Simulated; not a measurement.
# Response to strain in ZnS

Consider ZnS in the zinc blende structure (space group F-43m, No. 216; a = 5.3566 Å). Axes: x, y, z lie along the cube axes.

Strains are applied to the cell and any free atomic positions relax.

All numbers come from DFT with PBEsol, PAW potentials and a 420 eV plane-wave cutoff, without spin-orbit coupling.

Notes on the quantities. energy relative to the base: free energy F; pressure: mean of the normal stresses, compression positive.

| variant | shortest interatomic distance | band gap | energy relative to the base | pressure |
|---|---|---|---|---|
| base | 2.319 Å | 2.09 eV | 0 meV/atom | -0.01 GPa |
| tensor shear ε_xy = +2.00 % | 2.312 Å | 1.95 eV | +4.7 meV/atom | 0.00 GPa |
| tensor shear ε_xy = +1.71 % | 2.313 Å | 1.97 eV | +3.4 meV/atom | 0.00 GPa |
| tensor shear ε_xy = +1.43 % | 2.314 Å | 1.99 eV | +2.4 meV/atom | 0.00 GPa |
| tensor shear ε_xy = +0.57 % | 2.317 Å | (withheld) | +0.4 meV/atom | -0.01 GPa |
| tensor shear ε_xy = +0.29 % | 2.318 Å | (withheld) | +0.1 meV/atom | -0.01 GPa |
| tensor shear ε_xy = +0.86 % | 2.316 Å | 2.03 eV | +0.9 meV/atom | -0.01 GPa |
| tensor shear ε_xy = +1.14 % | 2.315 Å | 2.01 eV | +1.5 meV/atom | -0.01 GPa |

Problem. What belongs in the blanks?

Solution. 
- tensor shear ε_xy = +0.57 %, band gap: 2.05 eV
- tensor shear ε_xy = +0.29 %, band gap: 2.07 eV

Stability against distortions was not tested.
